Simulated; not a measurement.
A structure of La(W,Mo)N3 alloy cell La4Mo3WN12 (polar rhombohedral perovskite start) off equilibrium:

```yaml
crystal:
  lattice:
    - [-2.85156, -1.64685, -4.65628]
    - [-2.85166, 4.93942, 0.00045]
    - [5.70336, 3.29255, -4.65602]
  atoms:
    - { symbol: La, position: [0.43176, 0.50008, 0.96584] }
    - { symbol: La, position: [0.93212, 0.99969, 0.46601] }
    - { symbol: La, position: [0.43387, 0.49922, 0.46651] }
    - { symbol: La, position: [0.93172, 0.00045, 0.96642] }
    - { symbol: Mo, position: [0.93506, 0.50047, 0.71939] }
    - { symbol: Mo, position: [0.43712, 0.99931, 0.21665] }
    - { symbol: Mo, position: [0.93745, 0.50012, 0.21891] }
    - { symbol: W, position: [0.43157, 0.99979, 0.71530] }
    - { symbol: N, position: [0.16437, 0.27642, 0.16815] }
    - { symbol: N, position: [0.66662, 0.77429, 0.66868] }
    - { symbol: N, position: [0.88989, 0.44800, 0.44434] }
    - { symbol: N, position: [0.38813, 0.94817, 0.94579] }
    - { symbol: N, position: [0.11143, 0.77671, 0.22045] }
    - { symbol: N, position: [0.61551, 0.27686, 0.72040] }
    - { symbol: N, position: [0.89045, 0.55124, 0.94454] }
    - { symbol: N, position: [0.38911, 0.05015, 0.44641] }
    - { symbol: N, position: [0.61230, 0.72404, 0.22019] }
    - { symbol: N, position: [0.11723, 0.22457, 0.72016] }
    - { symbol: N, position: [0.66376, 0.22435, 0.16923] }
    - { symbol: N, position: [0.16700, 0.72611, 0.66987] }
```

These are PBE (plane waves to 420 eV, PAW) values and carry that method's errors. No spin–orbit coupling; the runs are not spin-polarised. Its k-point mesh 4×4×3, Fermi–Dirac width 0.01 eV.

Problem. What forces act on the atoms (eV/Å, in the order given), and what is the pressure?

Solution. 
```tsv
atom	Fx	Fy	Fz
La1	-0.034	-0.009	0.028
La2	0.031	0.014	0.015
La3	0.021	0.012	-0.019
La4	-0.030	-0.011	0.013
Mo5	-0.066	-0.014	-0.161
Mo6	0.079	0.040	-0.145
Mo7	0.003	0.017	-0.079
W8	0.015	-0.019	-0.277
N9	-0.025	0.043	0.012
N10	-0.052	0.149	0.074
N11	-0.030	-0.070	0.026
N12	-0.098	-0.099	0.064
N13	0.055	0.026	0.012
N14	0.152	-0.054	0.077
N15	-0.070	-0.006	0.018
N16	-0.168	-0.055	0.117
N17	0.030	0.065	0.014
N18	0.041	0.134	0.094
N19	0.040	-0.066	0.002
N20	0.106	-0.097	0.115
```

Pressure: 0.26 GPa.
